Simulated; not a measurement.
Start from MgSe in the rock salt structure (space group Fm-3m, No. 225; a = 5.472 Å). Axes: x, y, z lie along the cube axes.

The values are results of r2SCAN/PAW, spin-orbit coupling left out, not measurements.

Now apply this change: the cell is compressed by 2.00 % along z with no lateral relaxation, atoms relaxed at fixed cell.

Problem. Predict the stress tensor and what it implies for the stiffness.

Solution. Stress of the strained cell less that of the base (GPa, compression positive):
```
   0.77    0.00    0.00
   0.00    0.77    0.00
   0.00    0.00    2.81
```

Then −Δσ_ii/ε with ε = -0.0200 gives secant stiffness values (nonlinear terms included at this strain): C33 ≈ 140 GPa, C13 ≈ 39 GPa and C23 ≈ 39 GPa.

No phonon test of stability was made.
